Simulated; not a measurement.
Take Ge in the diamond structure (space group Fd-3m, No. 227; a = 5.7622 Å) as the base.

The values are results of an electronic-structure code, PBE, PAW, cutoff 420 eV, no spin-orbit coupling, earlier PAW set, not measurements.

For the base:

The lattice parameter a is 5.762 Å and the band gap is zero.

It is then changed as follows: every Ge is replaced by Ir; the structure is relaxed again.

Problem. What does the calculation give for the lattice parameter a after the change?

Solution. The lattice parameter a falls by 0.195 Å (5.762 Å → 5.567 Å).

Problem. Predict the new band gap.

Solution. The band gap remains zero.

No phonon test of stability was made. As relaxed here, Ir is a hypothetical phase, not in the database extracts checked. The final runs are not spin-polarised. The zero or small gap of Ge can change with the level of theory.
